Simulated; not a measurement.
## Worked sum: energy of the reaction between neutral defects in Si (diamond, Fd-3m)

Subject: the energy of the reaction between neutral defects in Si (diamond, Fd-3m). Reaction: cell B + cell C → cell A + 64 Si (diamond). A negative value means that the right-hand side lies lower.

A: a supercell of 64 sites of Si (diamond, Fd-3m) with B on a Si site (5 Si at 2.04–2.24 Å); Si off the lattice sites (1 B at 2.04 Å and 6 Si at 2.52–2.53 Å); the closest two of these centres are 2.0 Å apart; an odd number of electrons; spin state with PBE: no moments.

B: a supercell of 64 sites of Si (diamond, Fd-3m) with one empty Si site amid 4 Si; two times Si off the lattice sites (4 Si at 2.34–2.49 Å); the closest two of these centres are 1.4 Å apart, the farthest 2.4 Å; spin state with PBE: run without spin.

C: a supercell of 64 sites of Si (diamond, Fd-3m) with B on a Si site (4 Si at 2.10 Å); an odd number of electrons; spin state with PBE: no moments.

Method: PAW, neutral cells at 0 K with nuclei at rest, on structures from PBE. The program runs with its default PAW set. Larger cells are relaxed from a start prepared with the learned potential CHGNet till forces fall under 0.03 eV/Å, which some starts already meet. A dispersion term (D3(BJ), or D4 for r2SCAN) was computed beside these levels and is taken off wherever the name lacks it. Space groups of crystals are read within 0.01 Å. Cell A has symmetry R3m within 0.02 Å and got no random move, so less symmetric positions, which may lie lower, weren't tried. Cell B has symmetry Cmm2 within 0.02 Å and got no random move, so less symmetric positions, which may lie lower, weren't tried.

Total energies of the cells in eV, at zero smearing width. They compare only within one column; the weights balance every element.

| cell | atoms | weight | PBE |
|---|---|---|---|
| A: Si:B_Si + Si_i | 65 | +1 | -40844.37716 |
| B: Si:2 Si_i + V_Si | 65 | −1 | -41323.90127 |
| C: Si:B_Si | 64 | −1 | -40210.97709 |
| Si (diamond) | 64 | +1 | -40691.69042 |

PBE: (-40844.37716) − (-41323.90127) − (-40210.97709) + (-40691.69042) = -1.189 eV.

What follows from the PBE value: Per mole of the reaction as written, -1.189 eV × 96.485 = -114.7 kJ.
